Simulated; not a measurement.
Structures of equal composition on the (111) surface of fcc Au: a layer of Ga in place of the second plane; a layer of Ga in place of the third plane. The slabs share one bottom face, and each structure is named by its start. These are constructed structures in small cells; real faces may alloy, dewet or reconstruct in larger ones, and not all known structures of the face are among them. Slabs of about 12 Å with all that they carry, Fermi-Dirac smearing of 0.1 eV. Bottom of the slabs: a bare face, its two planes held. Relaxed from the named starts with such symmetry as they have, on meshes of like density; energies extrapolated to zero smearing; no spin-orbit coupling, no U. Spin-polarised runs, if any, are marked in brackets, and their order is one that fits the cell; the others ran without spin.

Level of theory: PBE (plane waves to 420 eV, PAW).

### Question
Put the candidates in order of energy per 1x1 cell, lowest first, for PBE.

### Answer
a layer of Ga in place of the second plane (0.000 eV), a layer of Ga in place of the third plane (0.021 eV)
